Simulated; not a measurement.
**A computed series for Li: response to strain**

Base system: Li in the bcc (W type) structure (space group Im-3m, No. 229; a = 3.434 Å; relaxed with 0.1 eV smearing).

Strains are applied to the cell and any free atomic positions relax.

Calculations: unnamed code, PBEsol, PAW, cutoff 420 eV, no SOC.

Notes on the quantities. energy relative to the base: free energy F.

```
change                    energy relative to the base  pressure  volume per atom
------------------------  ---------------------------  --------  ---------------
base                                       0 meV/atom   0.0 GPa         20.25 Å³
isotropic strain −3.00 %                          [?]   1.5 GPa         18.48 Å³
isotropic strain −2.50 %                +5.2 meV/atom       [?]         18.77 Å³
isotropic strain −1.50 %                +1.8 meV/atom   0.7 GPa         19.35 Å³
isotropic strain −1.00 %                +0.8 meV/atom   0.4 GPa         19.65 Å³
isotropic strain +0.50 %                +0.2 meV/atom       [?]         20.56 Å³
isotropic strain +1.00 %                +0.7 meV/atom  -0.4 GPa         20.87 Å³
isotropic strain +2.00 %                +2.9 meV/atom  -0.7 GPa         21.49 Å³
isotropic strain +2.50 %                +4.5 meV/atom  -0.9 GPa         21.81 Å³
isotropic strain +3.00 %                          [?]  -1.0 GPa         22.13 Å³
```

Complete the table.


- isotropic strain −3.00 %, energy relative to the base: +7.6 meV/atom
- isotropic strain −2.50 %, pressure: 1.2 GPa
- isotropic strain +0.50 %, pressure: -0.2 GPa
- isotropic strain +3.00 %, energy relative to the base: +6.5 meV/atom

No phonon test of stability was made.
